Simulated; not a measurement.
Cell and atoms of molten Si20Ti4O48: The frame is taken from the liquid, at a set temperature of 3400 K (mean kinetic temperature of the stretch 3190 K), run with the CHGNet potential and a short-range wall. O atoms were pushed apart under 1.9 Å during the dynamics, to hinder bonds among them. The volume is set by the preparation, not predicted. It is a model cell: composition and starting density were chosen by hand, and all elements were melted together. The stretch lasted under a few ps.

```
TiO12Si5
1.0
   10.07213     0.00000     0.00000
    0.00000    10.07213     0.00000
    0.00000     0.00000    10.07213
Si Ti O
20 4 48
Cartesian
  7.40453  10.01735   2.06826
  1.21958   8.96461   9.47756
  6.49678   5.38622   2.41454
  7.90343   3.12600   1.52184
  8.28390   6.77270   5.44858
  4.46491   1.01042   8.88523
  2.71067   5.30412   9.14974
  1.14177   3.40282   2.10437
  3.79781   2.61739   5.95940
  2.76480   8.03375   3.80344
  7.37430   2.10182   8.75306
  8.87852   9.92172   9.79857
  5.70029   5.22554   6.50370
  2.51000   1.62546   1.52817
  1.37700   3.88967   6.59284
  3.69161   8.18757   8.95031
  4.37184   0.58286   3.18420
  8.96591   1.96196   6.01507
  5.38127   6.10638   9.54262
  1.21508   6.79615   1.29665
  9.43847   4.62377   4.60474
  9.27508   9.01669   7.02977
  8.30591   7.34209   1.90459
  5.49530   7.18710   4.26256
  2.80176   7.45499   5.23203
  8.34986   9.01377   8.41459
  8.93893   2.90783   4.70928
  3.99036   2.04903   7.62544
  2.48745   3.33351   1.15208
  0.86899   5.27912   5.83206
  9.42148   0.51297   5.91292
  6.17708   5.82881   8.05991
  0.80882   4.35310   3.55492
  2.00777   7.64695   2.39676
  4.12950   9.64283   7.84267
  9.56807   3.39595   1.62751
  0.45585   9.75479   8.18015
  6.76368   7.11862   2.91884
  1.76254   5.50450   0.39087
  2.17290   2.80762   5.58245
  9.61765   6.03271   1.71671
  4.62600   1.62838   4.74048
  0.26209   9.82108   0.50095
  8.88325   1.47190   9.29881
  3.37348   1.09210   0.04844
  2.77690  10.00048   3.87783
  7.81273   5.32975   5.72887
  9.55539   7.32235   6.26910
  7.20373   3.22325   9.98651
  2.02280   4.47541   8.03691
  7.44676   9.16943   0.67407
  4.76043   6.52008   5.75809
  4.22579   4.95247   9.28588
  7.17400   1.65115   2.35080
  2.66771   8.97651   0.08490
  8.39184   8.95479   2.91975
  8.84481   6.46553   4.01751
  1.36603   1.68907   2.65112
  5.78773   9.81053   2.60667
  6.00068   1.11277   9.13999
  4.81012   3.80182   6.35480
  2.96971   6.85436   8.63672
  7.66662   4.30069   2.44626
  5.55609   5.11100   3.93250
  0.21565   2.75952   7.08253
  5.22212   7.52487   9.62988
  7.15413   7.96521   5.53159
  4.01176   8.31462   3.05890
  7.65853   2.55391   7.11904
  0.31455   7.69651   0.05571
  3.95048   1.96869   2.56780
  6.00601   5.53024   0.93349
```

Calculation: PBE, scalar-relativistic without spin-orbit coupling (plane waves to 420 eV, PAW). Sampling: the zone centre alone; Fermi-Dirac width 0.1 eV; no spin polarisation.

Problem. What static pressure (without the ions' kinetic part) does the frame have on this sampling and cutoff?

Solution. -1.33 GPa

Problem. Which atoms bear the largest forces, and how large is the r.m.s. force component?

Solution. Si19 (12.65 eV/Å along [0.20, -0.97, -0.16]), O66 (11.88 eV/Å along [-0.32, 0.95, 0.04]), O68 (10.74 eV/Å along [0.96, -0.19, -0.21]), Si4 (7.63 eV/Å along [0.34, -0.80, -0.49]), Si18 (7.60 eV/Å along [0.18, 0.79, 0.59]), Si14 (6.98 eV/Å along [0.96, 0.24, -0.11]), Si6 (6.83 eV/Å along [-0.71, 0.04, -0.70]), Si10 (6.80 eV/Å along [-0.69, 0.49, 0.54]). The r.m.s. component is 2.74 eV/Å.
